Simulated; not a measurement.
# A computed series for PtS: response to strain

Consider PtS (space group P4_2/mmc, No. 131; a = 3.475 Å, c = 6.067 Å). Axes: x, y, z lie along a, b, c of the conventional cell.

Strains are applied to the cell and any free atomic positions relax.

All numbers come from Kohn–Sham DFT with the PBEsol functional, run with PAW and 420 eV plane waves, without spin-orbit coupling.

Notes on the quantities. energy relative to the base: free energy F.

| uniaxial strain ε_xx (%) | energy relative to the base (meV/atom) |
|---|---|
| 0 | 0.0 |
| 0.6 | ? |
| 1.2 | 1.7 |
| 1.8 | 3.8 |
| 2.4 | 6.7 |
| 3 | 10.4 |

Question: Fit ΔE = Aε² + Bε³ (ε in %) to the rows shown and predict the withheld row.

Answer: Least squares on the printed values gives A = 1.20 and B = -0.014 meV/atom (largest residual 0.0 meV/atom); this predicts 0.4 meV/atom, and the run gives 0.4 meV/atom, in agreement.

Whether these cells are dynamically stable was not tested.
